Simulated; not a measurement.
Base system: W in the bcc (W type) structure (space group Im-3m, No. 229; relaxed with 0.1 eV smearing).

```
CELL_PARAMETERS angstrom
     -1.59190     1.59190     1.59190
      1.59190    -1.59190     1.59190
      1.59190     1.59190    -1.59190
ATOMIC_POSITIONS crystal
  W  0.00000 0.00000 0.00000
```

Cartesian axes are those of the cell as printed.

Method: plane-wave PAW DFT at the PBE level (unnamed code 420 eV), spin-orbit coupling left out.

Strains are applied to the cell and any free atomic positions relax.

One change was made to it. Results:

```csv
quantity,base,after
"pressure (mean of the normal stresses, compression positive)",0.0 GPa,10.0 GPa
energy relative to the base (free energy F),0 meV/atom,+25 meV/atom
```

Task: Which change produced these results?
A) uniaxial strain ε_zz = +0.50 %
B) uniaxial strain ε_zz = −3.00 %
C) uniaxial strain ε_zz = −2.50 %
D) uniaxial strain ε_zz = −2.00 %

Result: B, uniaxial strain ε_zz = −3.00 %. For comparison, the energy relative to the base in the other runs: uniaxial strain ε_zz = −2.50 % gives +17 meV/atom; uniaxial strain ε_zz = +0.50 % gives +0.6 meV/atom; uniaxial strain ε_zz = −2.00 % gives +11 meV/atom.

No phonon test of stability was made. The final runs are not spin-polarised.
